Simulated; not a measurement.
Substrate model: alpha-Al2O3(0001), fully hydroxylated, (sqrt3 x sqrt3)R30 cell, 3 oxygen layers, lowest OH layer fixed; cell 8.3 x 8.3 Å at 120°; about 4 Å thick over its heavy atoms, 18 atoms held. These are PBE-D3(BJ) (plane waves to 420 eV, PAW) values and carry that method's errors. k mesh 1 x 1 x 1. The slab states were run without spin polarisation. No spin-orbit coupling. Results hold for this slab, coverage and mesh. Barriers come from a climbing-image nudged elastic band between relaxed ends, or a saddle search from its top (force threshold 0.05 eV/Å), without zero-point or thermal terms. The program's default check of the saddle order raised no doubt, which doesn't prove first order. The relaxed ends are local minima reached from one prepared geometry each.

Consider this step: the surface fragment of TMI exchanges a second ligand with a neighbouring O-H group, starting from the surface left by an earlier step (TMI exchanges a ligand with a surface O-H group and alkane forms), after CH4 has left.

Start:

```
atom     x (Å)  y (Å)   z (Å)
------  ------  -----  ------
O(1)    -1.665  2.811   6.158
O(3)    -3.846  4.209   6.215
O(5)    -1.562  0.073   6.196
O(6)    -1.573  5.436   6.203
O(7)    -4.006  1.418   6.234
Al(9)   -2.403  1.404   5.267
Al(13)  -2.416  4.153   4.997
O(16)   -3.134  2.664   4.015
H(49)   -0.689  2.785   6.207
H(53)   -1.312  0.396   7.071
H(54)   -1.562  4.952   7.039
H(55)   -4.557  2.159   5.897
In(a0)  -3.755  3.113   7.976
C(a5)   -5.662  3.017   9.083
H(a6)   -6.345  3.852   8.869
H(a7)   -6.194  2.075   8.892
H(a8)   -5.439  3.057  10.157
C(a9)   -1.951  2.960   9.193
H(a10)  -1.114  3.521   8.763
H(a11)  -2.147  3.308  10.215
H(a12)  -1.650  1.905   9.242
```

End:

```
atom     x (Å)  y (Å)   z (Å)
------  ------  -----  ------
O(1)    -1.815  2.792   6.308
O(3)    -3.916  4.241   6.186
O(5)    -1.538  0.118   6.252
O(6)    -1.537  5.357   6.271
O(7)    -4.067  1.386   6.165
Al(9)   -2.373  1.422   5.267
Al(13)  -2.427  4.137   5.010
O(16)   -3.131  2.665   4.004
H(49)   -0.081  2.693   8.118
H(53)   -1.118  0.671   6.932
H(54)   -1.327  4.655   6.909
H(55)   -4.622  2.109   5.802
In(a0)  -3.382  2.952   7.650
C(a5)   -3.857  2.659   9.709
H(a6)   -4.436  3.511  10.080
H(a7)   -4.450  1.743   9.796
H(a8)   -2.935  2.558  10.291
C(a9)    0.248  2.777   9.162
H(a10)   1.344  2.790   9.185
H(a11)  -0.139  3.698   9.618
H(a12)  -0.113  1.916   9.741
```

Task: Give the geometry at the top of the path.

Result: 
```
atom    x (Å)  y (Å)  z (Å)
------  -----  -----  -----
O(1)    -1.82   2.79   6.24
O(3)    -3.89   4.24   6.20
O(5)    -1.54   0.10   6.24
O(6)    -1.57   5.42   6.22
O(7)    -4.05   1.38   6.17
Al(9)   -2.39   1.39   5.25
Al(13)  -2.43   4.15   5.00
O(16)   -3.13   2.66   4.01
H(49)   -1.31   2.96   7.32
H(53)   -1.15   0.60   6.98
H(54)   -1.47   4.95   7.06
H(55)   -4.60   2.12   5.83
In(a0)  -3.46   3.00   7.74
C(a5)   -4.54   2.62   9.56
H(a6)   -5.34   3.36   9.66
H(a7)   -4.97   1.62   9.52
H(a8)   -3.86   2.70  10.41
C(a9)   -1.04   3.17   8.73
H(a10)   0.03   3.04   8.49
H(a11)  -1.14   4.14   9.23
H(a12)  -1.29   2.39   9.47
```
It lies 1.55 eV over the start.

Here TMI is trimethylindium. On a denser k mesh the barrier rises by 0.07 eV.
